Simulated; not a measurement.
**Competing hops of interstitial O in rutile SnO2, neutral cell**

Defect: interstitial O in rutile SnO2, neutral cell. Calculation: PBE, PAW (plane waves to 420 eV).

Cell of 72 host sites held at the relaxed PBE lattice; one k-point at (0.250, 0.250, 0.250); Fermi-Dirac width 0.01 eV, spin-restricted; finite-size errors left in. Energies are static. The charge state is imposed; whether it is stable for some Fermi level was not computed. Sites that were not tried may lie lower.

Barriers: single points on a 2×2×2 k-point mesh shifted by half a step at the bands' geometries.

```csv
Route,Start site over the lowest site run (eV),Hop (Å),Forward barrier (eV),Backward barrier (eV),Neighbours at the start,Neighbours at the saddle,Saddle order,"Forward, on the band's own sampling (eV)"
"a concerted move, in which O travels most (a rearrangement that moves the defect's centre by under 1 Å)",0.00,0.92,0.30,0.30,O at 1.50; Sn at 2.06 Å,O at 1.49; 2 Sn at 2.11 Å,"not checked, on a symmetry element",0.31
"a concerted move, in which O travels most",0.00,2.99,3.44,3.44,O at 1.50; Sn at 2.06 Å,"2 O at 2.04, 2 O at 2.18; 2 Sn at 2.00, Sn at 2.30 Å","not checked, on a symmetry element",3.43
```

Paths come from CI-NEB runs. Of the routes that converged and passed our checks, the lowest saddle point lies 0.30 eV above the lowest of the sites run (a concerted move, in which O travels most (a rearrangement that moves the defect's centre by under 1 Å)); other sites, such as split forms, and other routes may lie lower. A band can be held on a symmetry element, so unchecked saddle points there may be too high. A further band (a concerted move, in which O travels most, 2.29 Å) gave 0.87 eV forward on its own sampling, 0.87 eV above the lowest site run, but a shoulder points to a second hump between its images, so it is not taken as a result.
